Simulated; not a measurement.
Checking a run of the unnamed code on a (001) slab of Be (cut from a parent of space group no. 194; 4 atoms in the cell). The aim is a self-consistent single point with DFT, PBE, plane waves, PAW files.

Cell that was meant: a = 2.2648 Å, b = 2.2648 Å, c = 21.3611 Å, α = 90.00°, β = 90.00°, γ = 120.00°.

Part of the input:

Unnamed-code input:
```yaml
    - { symbol: Be, position_ang: [1.149714, 0.688960, 11.572568] }
basis:
  ecutwfc: 420.0
  ecutrho_ratio: 1
kpoints:
  mp_grid: { grid: [22, 22, 1] }
hamiltonian:
```

Output (repeated stretches shortened):

```
WARN basis.ecutrho_ratio = 1 (ecutrho = 420 eV) is below the records' recommended cutoff
   [... lines left out ...]
Bands: 8, of which v1, the nominal top of the filled ones, is band 4 counted from 1 (3 counted from 0)
Symmetry: 1 space group operations
Space group: P1 (ITA 1), of the structure as read, at distance tolerance 4.6e-5 Å
k-points: 244 of 484 (time reversal used)
Initial density: superposition of atomic densities (neutral atoms: chi_scale 0, normalization atom)
Initial wavefunctions: pseudopotential atomic-orbital guess
Eigensolver: davidson
Functional: x = pbe(κ = 0.804, μ = 0.2195149727645171), c = pbe(β = 0.06672455060314922)
SCF iter   1: F=—  HF=-370.819488 eV  |F-HF|=—  |Δ(HF+E_count)|=         —  Δρ=2.03e-2  dr2=3.95e0  ethr=3.10e-3  ⟨swp⟩=11.3  Hψ=29235  notcnv=0
all-band conjugate gradients solve this SCF's bands
preconditioner: auto → LDOS
SCF iter   2: F=—  HF=-371.089443 eV  |F-HF|=—  |Δ(HF+E_count)|=   2.70e-1  S|Δr|=    0.00e0  Δρ=2.63e-2  dr2=8.28e0  ethr=3.10e-3  ⟨swp⟩=3.8  Hψ=7181  notcnv=0  defer=14
   [... lines left out ...]
SCF iter   7: F=—  HF=-370.031843 eV  |F-HF|=—  |Δ(HF+E_count)|=   9.49e-4  S|Δr|=    0.00e0  Δρ=3.54e-5  dr2=6.79e-6  ethr=8.98e-7  ⟨swp⟩=2.7  Hψ=3062  notcnv=0  defer=20
SCF iter   8: F=—  HF=-370.031845 eV  |F-HF|=—  |Δ(HF+E_count)|=   2.72e-6  S|Δr|=    0.00e0  Δρ=9.22e-6  dr2=4.90e-7  ethr=8.49e-8  ⟨swp⟩=3.0  Hψ=3095  notcnv=0  defer=20
SCF iter   9: F=-370.031845 eV  HF=-370.031845 eV  |F-HF|=7.10e-9  |Δ(HF+E_count)|=   1.14e-8  S|Δr|=    0.00e0  Δρ=3.15e-6  dr2=3.30e-8  ethr=1.25e-9  ⟨swp⟩=10.1  Hψ=15893  notcnv=0
SCF 1 converged in 9 iterations: F = -370.031845 eV  dr2 = 3.30e-8
Stability not checked (fill_not_monotonic)
Free energy (F): -370.031845 eV
Internal energy: -370.030121 eV  (E = F + TS)
E sigma→0 (E₀):  -370.031271 eV
Entropy (-TS):   -0.001725 eV (-0.431 meV/atom)
Fermi energy:    -0.990822 eV
--- Forces (eV/Å), atoms counted from 1 ---
  atom   1  Be     0.10398215     0.00843616     0.55225158
  atom   2  Be    -0.01958329     0.05589106    -0.51041509
  atom   3  Be    -0.02056034     0.08297676     0.09817503
   [... lines left out ...]
  P = ⅓ Tr σ = -1.2470 GPa (-12.470 kbar)
  The stress holds the Pulay correction, which leaves out the density cutoff's part. Without it, at fixed plane waves, as pw.x and ABINIT print it …
settings of this run that can trade accuracy for cost: basis.ecutrho_ratio < 4. Do not mix this run's numbers with those of runs without the same settings …
```

Is this run sound? If not, what is wrong?

The input has a fault, though it did no visible harm here: the free energy, largest force and pressure hardly differ from those at the full density cutoff. The density cutoff is set equal to that of the orbitals, which is too low to rely on in general. The charge density holds wave vectors up to twice those of the orbitals (four times the energy cutoff), and augmentation charges need more still. To fix it, restore the density cutoff. The run converged in 9 iterations, and against the sound input the free energy stays essentially unchanged (within 1 meV/atom) and the largest force stays at 0.562 eV/Å. The full log also holds (shortened here): “WARN basis.ecutrho_ratio = 1 (ecutrho = 420 eV) is below the records' recommended cutoff”.

The sound input it was made from differs as follows (other fixes are possible):
```diff
-  ecutrho_ratio: 1
```

With that input, the run converged in 9 iterations: free energy E − TS (on the zero of these files) -370.0313 eV; Fermi level (on the code's own zero) -0.99 eV; pressure averaged over the cell with its vacuum -1.25 GPa; largest force (vector length) 0.562 eV/Å (DFT, PBE, plane waves, PAW files).

On the sound input: the starting cell comes from a database of computed structures (which also holds hypothetical and non-ambient phases and stackings), without a prior relaxation at this level. The slab is cut from that crystal, and its faces are unrelaxed. Its atoms were displaced at random.
